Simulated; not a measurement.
Step 1 of the relaxation of Ag vacancy + Zn on the Ag site in fcc Ag, charge 0: positions (Å) and forces (eV/Å). These are PBE, PAW (plane waves to 420 eV) values and carry that method's errors. 6×6×6 shifted k-points, no spin polarisation. The relaxation began from host sites. No random moves were made, so the site's symmetry is held.

```
31
Lattice="8.2969 0.0000 0.0000 0.0000 8.2969 0.0000 0.0000 0.0000 8.2969" Properties=species:S:1:pos:R:3:forces:R:3 pbc="T T T"
Zn     0.0000     2.0742     2.0742    0.0000   -0.0381   -0.0381
Ag     2.0742     0.0000     2.0742   -0.2071    0.0980   -0.1060
Ag     2.0742     2.0742     0.0000   -0.2071   -0.1060    0.0980
Ag     0.0000     0.0000     4.1484    0.0000    0.0972   -0.1037
Ag     0.0000     2.0742     6.2226    0.0000   -0.1096    0.1014
Ag     2.0742     0.0000     6.2226   -0.1055   -0.0039    0.1020
Ag     2.0742     2.0742     4.1484   -0.0936   -0.0016   -0.0815
Ag     0.0000     4.1484     0.0000    0.0000   -0.1037    0.0972
Ag     0.0000     6.2226     2.0742    0.0000    0.1014   -0.1096
Ag     2.0742     4.1484     2.0742   -0.0936   -0.0815   -0.0016
Ag     2.0742     6.2226     0.0000   -0.1055    0.1020   -0.0039
Ag     0.0000     4.1484     4.1484    0.0000   -0.0881   -0.0881
Ag     0.0000     6.2226     6.2226    0.0000    0.1128    0.1128
Ag     2.0742     4.1484     6.2226   -0.0059    0.0034    0.0065
Ag     2.0742     6.2226     4.1484   -0.0059    0.0065    0.0034
Ag     4.1484     0.0000     0.0000    0.0000   -0.0028   -0.0028
Ag     4.1484     2.0742     2.0742    0.0000   -0.0068   -0.0068
Ag     6.2226     0.0000     2.0742    0.2071    0.0980   -0.1060
Ag     6.2226     2.0742     0.0000    0.2071   -0.1060    0.0980
Ag     4.1484     0.0000     4.1484    0.0000   -0.0046    0.0004
Ag     4.1484     2.0742     6.2226    0.0000   -0.0120    0.0138
Ag     6.2226     0.0000     6.2226    0.1055   -0.0039    0.1020
Ag     6.2226     2.0742     4.1484    0.0936   -0.0016   -0.0815
Ag     4.1484     4.1484     0.0000    0.0000    0.0004   -0.0046
Ag     4.1484     6.2226     2.0742    0.0000    0.0138   -0.0120
Ag     6.2226     4.1484     2.0742    0.0936   -0.0815   -0.0016
Ag     6.2226     6.2226     0.0000    0.1055    0.1020   -0.0039
Ag     4.1484     4.1484     4.1484    0.0000   -0.0052   -0.0052
Ag     4.1484     6.2226     6.2226    0.0000    0.0120    0.0120
Ag     6.2226     4.1484     6.2226    0.0059    0.0034    0.0065
Ag     6.2226     6.2226     4.1484    0.0059    0.0065    0.0034
```

The cell's energy here lies 0.064 eV above the relaxed end, reached after 4 steps.
